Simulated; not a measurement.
Unnamed-code run on MgH2 (P1, 6 atoms in the cell): self-consistent single point

Computed with PBE0, default PAW files made with PBE (plane waves; the unnamed code).

This input was run:

Unnamed-code input:
```yaml
# MgH2
crystal:
  lattice:
    - [4.476690, 0.000000, 0.000000]
    - [0.000000, 4.476690, 0.000000]
    - [0.000000, 0.000000, 2.992540]
  atoms:
    - { symbol: Mg, position_ang: [2.256753, 2.187154, 1.428776] }
    - { symbol: Mg, position_ang: [0.052565, 0.059603, 0.014017] }
    - { symbol: H, position_ang: [3.070584, 3.054884, -0.008508] }
    - { symbol: H, position_ang: [1.322616, 1.396499, 0.041447] }
    - { symbol: H, position_ang: [3.604814, 0.906494, 1.480062] }
    - { symbol: H, position_ang: [0.884392, 3.587091, 1.533015] }
basis:
  ecutwfc: 420.0 eV
kpoints:
  mp_grid: { grid: [4, 4, 6] }
hamiltonian:
  xc: pbe0
  pseudopotentials: { kind: paw }
scf:
  occupations: { method: fixed }
output:
  forces: true
  eigenvalues: true
  stress: true
```

Output (repeated stretches shortened):

```
WARN output.stress: scf.convergence.dr2_threshold = 1e-7 eV (the SCF's general default) is looser than the 6e-10 eV advised for a printed stress (1e-10 eV for …
WARN output.stress: scf.exx.energy_threshold = 1e-6 eV is looser than the 6e-8 eV advised for a stress under a hybrid functional (1e-8 eV for each atom of the …
Pseudopotentials: kind: paw
Pseudopotential: Mg, paw, valence charge 10
Pseudopotential: H, paw, valence charge 1
davidson cushion auto → on  (no smearing: the cushion is to keep the highest requested band from converging to the state above it …
Crystal: 6 atoms, lattice volume = 59.973 Å³
Basis set: ecut = 420 eV, 1179 PW (Γ), exchange–correlation on 60×60×48 points (8 copies of the dense FFT grid, shifted against one another)
Bands: 18, of which v1, the nominal top of the filled ones, is band 12 counted from 1 (11 counted from 0)
Symmetry: 1 space group operations
Space group: P1 (ITA 1), of the structure as read, at distance tolerance 3.9e-5 Å
k-points: 52 of 96 (time reversal used)
PAW frozen core: Mg, regenerated for the run's functional, and the local potential with it
Initial density: superposition of atomic densities (neutral atoms: chi_scale 0, normalization atom), corrected by the library's trained network
Initial wavefunctions: pseudopotential atomic-orbital guess
Eigensolver: davidson
Functional: x = pbe(κ = 0.804, μ = 0.2195149727645171), c = pbe(β = 0.06672455060314922), warm-up for x = 0.75 pbe(κ = 0.804, μ = 0.2195149727645171) + 0.25 exact, c = pbe(β = 0.06672455060314922)
   [... inner SCF lines left out ...]
SCF 1 stopped early in 2 iterations: F = -3912.092686 eV  dr2 = 1.49e-5
Functional: x = 0.75 pbe(κ = 0.804, μ = 0.2195149727645171) + 0.25 exact, c = pbe(β = 0.06672455060314922)
Exchange kernel: α = 0.2500, full range, Wigner–Seitz truncation, v(0) = 11009.2911 eV·Å³, q-mesh 4×4×6, nearest image of the exchange supercell L = 17.91 Å, …
SCF 2 stopped early in 7 iterations: F = -3913.340833 eV  dr2 = 6.96e-7
hybrid outer 1: dexx = +5.311e-3 eV, tail = 5.98e-5 eV
Exchange kernel: α = 0.2500, full range, Wigner–Seitz truncation, v(0) = 11009.2911 eV·Å³, q-mesh 4×4×6, nearest image of the exchange supercell L = 17.91 Å, …
SCF 3 converged in 5 iterations: F = -3913.340775 eV  dr2 = 4.80e-10
hybrid outer 2: dexx = +5.077e-7 eV, tail = 2.65e-8 eV, Δε = 2.50e-3 eV (about 1.13e-4 eV left of the loop's levels), ΔF = 3.14e-4 eV/Å (tail 1.94e-4)
hybrid SCF converged: 2 outer / 12 inner (+2 warm-up), last move |dexx| = 5.08e-7 eV, tail = 2.65e-8 eV
Stability not checked (fock_operator)
Free energy (F): -3913.340775 eV
Frozen-core exchange: fock
Harris-Foulkes:  -3913.340775 eV  (|F-HF|=2.66e-10)
Internal energy: -3913.340775 eV  (E = F + TS)
E sigma→0 (E₀):  -3913.340775 eV
Fermi energy:    0.822895 eV
--- Per-component energies (eV) ---
  E_band       = -831.830260
  E_kinetic    = 209.022746
  E_local      = -3438.669904  (includes V_loc(G=0)·N_el)
  E_nonlocal   = 194.784856
  E_hartree    = 1234.311593
  E_xc         = -73.754078
  E_vxc        = -95.277613  (∫ρ·V_xc dr)
  E_exx        = -120.217796  (= α·E_x^exact, valence–valence)
  E_paw        = -488.539713  (= ΣΔE_a)
  E_vpaw       = 70.126626  (= ΣTr[D̂ρ^β])
  E_aug_tail   = -0.005191  (compensation charges beyond the density's cutoff)
  E_ewald      = -1430.204310
  E_core_change = -0.068978  (= ΣΔE_core)
  E_smearing   = -0.000000  (= −TS)
  E_closure    = 0.000000  (closes the sum)
  Σ components = -3913.340775   (vs F -3913.340775, Δ=0.00e0)
--- Forces (eV/Å), atoms counted from 1 ---
  atom   1  Mg    -0.12324746     0.39255895     0.50648831
  atom   2  Mg    -0.33141008    -0.53986699    -0.02886032
  atom   3  H      0.31232624     0.33444925    -0.16379434
  atom   4  H      0.07361220    -0.05050647    -0.31832605
  atom   5  H      0.12993887    -0.24189244     0.09870618
  atom   6  H     -0.06118566     0.10526568    -0.09422723
  max |Σ_I F_I| component: 3.41e-5 eV/Å
--- Stress (GPa, compression-positive) ---
        1.065222       0.277402       0.022116
        0.277401       0.854682       0.187137
        0.022113       0.187139       0.792737
  P = ⅓ Tr σ = 0.9042 GPa (9.042 kbar)
  The stress holds the Pulay correction. Without it, at fixed plane waves, as pw.x and ABINIT print it: P = 0.7936 GPa
--- Band table (eV; the first three rows and the last of 52) ---
  k-point 0: bands = ["-77.5954", "-77.4152", "-42.5038", "-42.4901", "-42.4695", "-42.3263", "-42.3100", "-42.2866", "-6.4287", "-0.8553", "-0.7485", "0.3825", "7.2625", "7.9424", "12.0931", "12.2586", "13.9470", "14.4769"]
  k-point 1: bands = ["-77.5948", "-77.4145", "-42.5025", "-42.4894", "-42.4786", "-42.3250", "-42.3092", "-42.2961", "-5.9571", "-0.5535", "-0.4475", "0.3417", "7.7479", "8.1130", "11.1196", "12.2750", "12.4556", "13.5904"]
  k-point 2: bands = ["-77.5934", "-77.4131", "-42.5009", "-42.4962", "-42.4872", "-42.3227", "-42.3147", "-42.3077", "-4.5940", "-0.5745", "0.2354", "0.3325", "8.0682", "9.2018", "10.6084", "10.8686", "11.0553", "11.6545"]
  k-point 51: bands = ["-77.5927", "-77.4124", "-42.5073", "-42.4978", "-42.4867", "-42.3256", "-42.3200", "-42.3072", "-1.3853", "-1.2666", "-0.2590", "-0.1587", "6.4728", "6.6092", "6.8517", "6.9237", "16.1023", "16.4334"]
```

The run converged, with 14 iterations in all over 3 SCF loops.

The starting cell comes from a database of computed structures (which also holds hypothetical and non-ambient phases and stackings), without a prior relaxation at this level. Its atoms were displaced at random from the sites of space group no. 136. The unnamed code's pressure includes its estimate of the finite-basis (Pulay) stress.

Cost on one core of a shared machine: roughly 3 min.
